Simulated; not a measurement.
Partial pair distribution functions of a relaxed model of amorphous C₆₀H₁₆, broadened by 0.06 Å; density 2.12 g/cm³. All values below come from PBE, scalar-relativistic without spin-orbit coupling (plane waves to 420 eV, PAW).

It comes from a melt-quench run on a machine-learned potential (CHGNet), relaxed afterwards by DFT. The hot cell started wider than the set density and was brought back towards it in steps. It is the lowest in DFT energy of 2 quenches. It is a model cell: composition and starting density were chosen by hand, and all elements were melted together. No dispersion term was used. A short ab initio anneal came between quench and relaxation. Its density started from a set value of 2.27 and ended at 2.12 g/cm³. Cooling (nominally 320 K/ps over its main leg) ran many orders faster than in experiment, which tends to leave more defects and strain. One small periodic cell is one sample of the glass; other quenches scatter about these values. The volume was held where the preparation left it, at a PBE pressure of 9.9 GPa. Stress components on the final sampling reach 12.9 GPa. On a 2×2×2 Γ-centred mesh force components of up to 0.42 eV/Å stay, since the relaxation ran on one k-point at (1/4, 1/4, 1/4).

```json
[
 {"r (Å)": "0.85", "g C-C": "0.00", "g C-H": "0.00", "g H-H": "0.00"},
 {"r (Å)": "0.95", "g C-C": "0.00", "g C-H": "0.40", "g H-H": "0.00"},
 {"r (Å)": "1.05", "g C-C": "0.00", "g C-H": "3.73", "g H-H": "0.00"},
 {"r (Å)": "1.15", "g C-C": "0.01", "g C-H": "2.30", "g H-H": "0.00"},
 {"r (Å)": "1.25", "g C-C": "0.42", "g C-H": "0.09", "g H-H": "0.00"},
 {"r (Å)": "1.35", "g C-C": "3.33", "g C-H": "0.00", "g H-H": "0.00"},
 {"r (Å)": "1.45", "g C-C": "4.87", "g C-H": "0.00", "g H-H": "0.00"},
 {"r (Å)": "1.55", "g C-C": "1.87", "g C-H": "0.00", "g H-H": "0.20"},
 {"r (Å)": "1.65", "g C-C": "0.18", "g C-H": "0.00", "g H-H": "1.13"},
 {"r (Å)": "1.75", "g C-C": "0.00", "g C-H": "0.00", "g H-H": "1.98"},
 {"r (Å)": "1.85", "g C-C": "0.00", "g C-H": "0.01", "g H-H": "1.89"},
 {"r (Å)": "1.95", "g C-C": "0.01", "g C-H": "0.32", "g H-H": "2.40"},
 {"r (Å)": "2.05", "g C-C": "0.04", "g C-H": "1.35", "g H-H": "2.62"},
 {"r (Å)": "2.15", "g C-C": "0.06", "g C-H": "1.85", "g H-H": "0.77"},
 {"r (Å)": "2.25", "g C-C": "0.47", "g C-H": "1.01", "g H-H": "1.08"},
 {"r (Å)": "2.35", "g C-C": "1.57", "g C-H": "0.79", "g H-H": "1.90"},
 {"r (Å)": "2.45", "g C-C": "2.23", "g C-H": "1.04", "g H-H": "1.79"},
 {"r (Å)": "2.55", "g C-C": "1.71", "g C-H": "1.43", "g H-H": "0.89"},
 {"r (Å)": "2.65", "g C-C": "0.73", "g C-H": "1.14", "g H-H": "1.08"},
 {"r (Å)": "2.75", "g C-C": "0.69", "g C-H": "1.45", "g H-H": "1.06"},
 {"r (Å)": "2.85", "g C-C": "0.70", "g C-H": "1.47", "g H-H": "1.17"},
 {"r (Å)": "2.95", "g C-C": "0.62", "g C-H": "1.27", "g H-H": "2.17"},
 {"r (Å)": "3.05", "g C-C": "0.80", "g C-H": "0.80", "g H-H": "2.29"},
 {"r (Å)": "3.15", "g C-C": "0.86", "g C-H": "0.88", "g H-H": "1.02"},
 {"r (Å)": "3.25", "g C-C": "0.89", "g C-H": "1.02", "g H-H": "1.17"},
 {"r (Å)": "3.35", "g C-C": "0.86", "g C-H": "1.15", "g H-H": "1.52"},
 {"r (Å)": "3.45", "g C-C": "0.85", "g C-H": "1.11", "g H-H": "1.08"},
 {"r (Å)": "3.55", "g C-C": "1.04", "g C-H": "0.96", "g H-H": "0.61"},
 {"r (Å)": "3.65", "g C-C": "1.33", "g C-H": "0.81", "g H-H": "1.51"},
 {"r (Å)": "3.75", "g C-C": "1.36", "g C-H": "0.87", "g H-H": "1.19"},
 {"r (Å)": "3.85", "g C-C": "1.07", "g C-H": "0.90", "g H-H": "0.87"},
 {"r (Å)": "3.95", "g C-C": "0.88", "g C-H": "0.89", "g H-H": "1.27"},
 {"r (Å)": "4.05", "g C-C": "0.91", "g C-H": "0.89", "g H-H": "1.25"},
 {"r (Å)": "4.15", "g C-C": "1.02", "g C-H": "0.79", "g H-H": "0.55"}
]
```

Within 1.72 Å each C has 2.87 C neighbours on average.
